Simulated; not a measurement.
**1T (CdI2-type) MgBr2: c axis length by level of theory**

No measured value is used here.

```csv
level (code),value (Å)
LDA,6.110
PBE,7.250
PBEsol,6.609
PBE-D3(BJ),6.280
PBE-D4,…
rVV10,6.223
r²SCAN,6.531
r²SCAN-D4,…
r²SCAN+rVV10,6.261
HSE06,…
```

Question: Complete the blanks.

Answer: 
- PBE-D4, value (Å): 6.324
- r²SCAN-D4, value (Å): 6.341
- HSE06, value (Å): 7.134

LDA, PBE, PBEsol, r²SCAN, HSE06: the cell comes from a level without a dispersion term, which matters for the spacing of layers, chains or molecules. K meshes differ between the levels. The program's density-functional and Hartree–Fock values are scalar-relativistic unless marked +SOC, with PAW data made under PBE.
